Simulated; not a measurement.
InP (F-43m), the program with PBEsol with spin-orbit coupling, rigid bands: Condition of this run: hydrostatic pressure 5 GPa (the target of the relaxation). band gap 0.89 eV, N_c = 5.51e17 cm⁻³ and N_v = 2.14e19 cm⁻³ at 300 K, conductivity masses of 0.0810 mₑ (electrons) and 0.515 mₑ (holes). Take k_BT = 0.02585 eV.

**Question.** What thermal injection velocity √(2k_BT/πm) limits a ballistic channel?

**Answer.** 1.89e7 cm/s for electrons and 7.50e6 cm/s for holes, a ratio of √(m_h/m_e) = 2.52, for dilute carriers.

**Question.** Find the intrinsic carrier density and the intrinsic Fermi level.

**Answer.** n_i = √(N_c N_v) exp(−E_g/2k_BT) = 3.43e18 × exp(−17.21) = 1.1e11 cm⁻³. The level lies (k_BT/2) ln(N_v/N_c) = 47 meV from mid-gap (positive towards the conduction band). Each 0.1 eV added to the gap lowers n_i by a factor of 6.9.

Rigid, parabolic bands with the computed gap; masses take one relaxation time for all states.
